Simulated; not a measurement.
A structure of (GaN)3/(MgO)5 wurtzite (11-20) superlattice on ZnO (MgO held in this type, which need not be the stable form) off equilibrium:

```
CELL_PARAMETERS angstrom
      5.68024     0.00000     0.00000
      0.00000     5.29381     0.00000
      0.00000     0.00000    12.91429
ATOMIC_POSITIONS crystal
  Ga 0.00000 0.00000 0.00000
  N  0.00000 0.37600 0.00000
  Ga 0.66667 0.50000 0.00000
  N  0.66667 0.87600 0.00000
  Ga 0.50000 0.00000 0.12274
  N  0.50000 0.37600 0.12274
  Ga 0.16667 0.50000 0.12274
  N  0.16667 0.87600 0.12274
  Ga 0.00000 0.00000 0.24549
  N  0.00000 0.37600 0.24549
  Ga 0.66667 0.50000 0.24549
  N  0.66667 0.87600 0.24549
  Mg 0.50000 0.00000 0.37003
  O  0.50000 0.37600 0.37003
  Mg 0.16667 0.50000 0.37003
  O  0.16667 0.87600 0.37003
  Mg 0.00000 0.00000 0.49639
  O  0.00000 0.37600 0.49639
  Mg 0.66667 0.50000 0.49639
  O  0.66667 0.87600 0.49639
  Mg 0.50000 0.00000 0.62274
  O  0.50000 0.37600 0.62274
  Mg 0.16667 0.50000 0.62274
  O  0.16667 0.87600 0.62274
  Mg 0.00000 0.00000 0.74910
  O  0.00000 0.37600 0.74910
  Mg 0.66667 0.50000 0.74910
  O  0.66667 0.87600 0.74910
  Mg 0.50000 0.00000 0.87545
  O  0.50000 0.37600 0.87545
  Mg 0.16667 0.50000 0.87545
  O  0.16667 0.87600 0.87545
```

These are PBE (plane waves to 420 eV, PAW) values and carry that method's errors. No spin–orbit coupling. Its k-point mesh 4×5×2, Fermi–Dirac width 0.01 eV.

**Question.** What forces act on the atoms (eV/Å, in the order given), and what is the pressure?

**Answer.** 
```json
[
 {"atom": "Ga1", "Fx": "-0.815", "Fy": "0.345", "Fz": "0.396"},
 {"atom": "N2", "Fx": "-0.774", "Fy": "-0.563", "Fz": "0.135"},
 {"atom": "Ga3", "Fx": "0.815", "Fy": "0.345", "Fz": "0.396"},
 {"atom": "N4", "Fx": "0.774", "Fy": "-0.563", "Fz": "0.135"},
 {"atom": "Ga5", "Fx": "0.213", "Fy": "-0.228", "Fz": "0.000"},
 {"atom": "N6", "Fx": "-0.578", "Fy": "-0.141", "Fz": "0.000"},
 {"atom": "Ga7", "Fx": "-0.213", "Fy": "-0.228", "Fz": "0.000"},
 {"atom": "N8", "Fx": "0.578", "Fy": "-0.141", "Fz": "0.000"},
 {"atom": "Ga9", "Fx": "-0.815", "Fy": "0.345", "Fz": "-0.396"},
 {"atom": "N10", "Fx": "-0.774", "Fy": "-0.563", "Fz": "-0.135"},
 {"atom": "Ga11", "Fx": "0.815", "Fy": "0.345", "Fz": "-0.396"},
 {"atom": "N12", "Fx": "0.774", "Fy": "-0.563", "Fz": "-0.135"},
 {"atom": "Mg13", "Fx": "-0.052", "Fy": "-0.062", "Fz": "0.318"},
 {"atom": "O14", "Fx": "0.165", "Fy": "0.380", "Fz": "-0.020"},
 {"atom": "Mg15", "Fx": "0.052", "Fy": "-0.062", "Fz": "0.318"},
 {"atom": "O16", "Fx": "-0.165", "Fy": "0.380", "Fz": "-0.020"},
 {"atom": "Mg17", "Fx": "-0.231", "Fy": "-0.076", "Fz": "0.044"},
 {"atom": "O18", "Fx": "0.054", "Fy": "0.185", "Fz": "0.194"},
 {"atom": "Mg19", "Fx": "0.231", "Fy": "-0.076", "Fz": "0.044"},
 {"atom": "O20", "Fx": "-0.054", "Fy": "0.185", "Fz": "0.194"},
 {"atom": "Mg21", "Fx": "0.046", "Fy": "-0.224", "Fz": "0.000"},
 {"atom": "O22", "Fx": "-0.067", "Fy": "0.174", "Fz": "0.000"},
 {"atom": "Mg23", "Fx": "-0.046", "Fy": "-0.224", "Fz": "0.000"},
 {"atom": "O24", "Fx": "0.067", "Fy": "0.174", "Fz": "0.000"},
 {"atom": "Mg25", "Fx": "-0.231", "Fy": "-0.076", "Fz": "-0.044"},
 {"atom": "O26", "Fx": "0.054", "Fy": "0.185", "Fz": "-0.194"},
 {"atom": "Mg27", "Fx": "0.231", "Fy": "-0.076", "Fz": "-0.044"},
 {"atom": "O28", "Fx": "-0.054", "Fy": "0.185", "Fz": "-0.194"},
 {"atom": "Mg29", "Fx": "-0.052", "Fy": "-0.062", "Fz": "-0.318"},
 {"atom": "O30", "Fx": "0.165", "Fy": "0.380", "Fz": "0.020"},
 {"atom": "Mg31", "Fx": "0.052", "Fy": "-0.062", "Fz": "-0.318"},
 {"atom": "O32", "Fx": "-0.165", "Fy": "0.380", "Fz": "0.020"}
]
```

Pressure: -0.57 GPa.
